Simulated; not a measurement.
A computed series for VN: alloy series

Base system: VN in the rock salt structure (space group Fm-3m, No. 225).

```xyz
2
Lattice="0.0000 2.0584 2.0584 2.0584 0.0000 2.0584 2.0584 2.0584 0.0000" Properties=species:S:1:pos:R:3 pbc="T T T"
N      0.0000     0.0000     0.0000
V      2.0584     2.0584     2.0584
```

The other end (x = 1) is SbN in the rock salt structure (space group Fm-3m, No. 225; a hypothetical phase, not in the database extracts checked): 15.46 Å³/atom, gap zero; this end may not be an ambient phase.

Sb replaces a fraction x of V; each row is one arrangement (x, atoms in the cell, starting space group or random), fully relaxed.

All numbers come from plane-wave PAW DFT at the PBE level (unnamed code 420 eV), spin-orbit coupling left out.

Notes on the quantities. mixing energy: to 0.01 eV only: unlike meshes or grids; against an end that may be hypothetical.

```json
[
 {"case": "base", "mixing energy": "–", "shortest interatomic distance": "2.058 Å", "magnetic state": "non-magnetic", "density": "6.18 g/cm³"},
 {"case": "x(Sb) = 0.25, 8 atoms, Cmmm", "mixing energy": "+0.31 eV/atom", "shortest interatomic distance": "2.088 Å", "magnetic state": "ferrimagnetic", "density": "6.62 g/cm³"},
 {"case": "x(Sb) = 0.5, 8 atoms, I4_1/amd", "mixing energy": "+0.38 eV/atom", "shortest interatomic distance": "2.132 Å", "magnetic state": "ferromagnetic", "density": "6.78 g/cm³"},
 {"case": "x(Sb) = 0.5, 8 atoms, C2/m", "mixing energy": "+0.14 eV/atom", "shortest interatomic distance": "1.901 Å", "magnetic state": "ferromagnetic", "density": "6.68 g/cm³"},
 {"case": "x(Sb) = 0.5, 4 atoms, P4/mmm", "mixing energy": "+0.41 eV/atom", "shortest interatomic distance": "2.298 Å", "magnetic state": "ferromagnetic", "density": "6.81 g/cm³"}
]
```

The magnetic state is the one reached from the starting moments; the real material's order can differ, and small cells can't hold many antiferromagnetic ones. Each cell is one ordered arrangement of few atoms, which overstates ordering effects compared with a random alloy. Spin-orbit coupling, missing from the scalar runs, can matter with Sb. Whether these cells are dynamically stable was not tested. Starting moments died away, wholly or in part, for x(Sb) = 0.25, 8 atoms, Cmmm and the base; another magnetic solution may exist. Spin-polarised in the final run: V3SbN4 and VSbN2; the other runs are not. The zero or small gap of SbN can change with the level of theory.
